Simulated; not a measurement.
**A computed series for Rh: response to strain**

Start from Rh in the fcc (Cu type) structure (space group Fm-3m, No. 225; relaxed with 0.1 eV smearing).

```yaml
crystal:
  lattice:
    - [0.00000, 1.87756, 1.87756]
    - [1.87756, 0.00000, 1.87756]
    - [1.87756, 1.87756, 0.00000]
  atoms:
    - { symbol: Rh, position: [0.00000, 0.00000, 0.00000] }
```

Strains are applied to the cell and any free atomic positions relax.

All numbers come from LDA (plane waves to 420 eV, PAW, spin-orbit coupling left out).

Candidates:
(a) isotropic strain +2.00 %
(b) isotropic strain +2.50 %
(c) isotropic strain +0.50 %

Notes on the quantities. energy relative to the base: free energy F.

Order them by energy relative to the base, highest first.

(b) isotropic strain +2.50 % (+66 meV/atom), (a) isotropic strain +2.00 % (+43 meV/atom), (c) isotropic strain +0.50 % (+2.9 meV/atom)

No phonon test of stability was made. All final runs are without spin polarisation. Rh lies near a magnetic instability that expansion can trigger; it was not tested.

The program is a first-principles code.
